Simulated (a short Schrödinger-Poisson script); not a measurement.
System: gated Al0.25Ga0.75N/GaN polarisation-induced gas, at 300 K.

```tsv
layer	material	thickness (nm)	Na (cm⁻³)
1	Al0.25Ga0.75N	15	-
2	GaN	6000	1e14
```

The device is made up for the run: typed textbook-type constants, with dimensions and the other settings drawn at random. Al0.25Ga0.75N: permittivity 9.35, conduction-band edge (eV) 0.336, gap (eV) 3.91, electron mass (mₑ) 0.23, Nv at 300 K (cm⁻³) 4.6e19. GaN: permittivity 9.5, conduction-band edge (eV) 0, gap (eV) 3.43, Nv at 300 K (cm⁻³) 4.6e19.

Channel valleys (confinement mass, in-plane density-of-states mass, number): Γ 0.2, 0.2, 1. At the gate the conduction-band edge of layer 1 lies 1.27 eV − eVg above the Fermi level of the channel; the field vanishes at the back. Sheet of polarisation charge: +1.2e13 e/cm² at 15 nm from the gate. The barrier under the gate holds no holes. Gaps are held at their typed values at every temperature. Mesh 0.08 nm at interfaces.

Solved with a short Schrödinger-Poisson script written for these runs: 1D Poisson equation in equilibrium, electrons quantum, Hartree (BenDaniel-Duke, 40 states a valley, the channel's in-plane mass for all, wave functions free to enter the barrier), parabolic valleys, classical holes, full ionisation, no traps, pinning or gate leakage.

### Question
List the lowest subbands of each valley and their electrons at Vg = 0.5 V.

### Answer
| valley | subband | energy from the Fermi level (meV) | electrons (cm⁻²) | share (%) |
|---|---|---|---|---|
| Γ | 0 | -95.3 | 8.02e12 | 85.4 |
| Γ | 1 | 16.2 | 9.24e11 | 9.8 |
| Γ | 2 | 58.3 | 2.16e11 | 2.3 |

All electrons: 9.39e12 cm⁻².
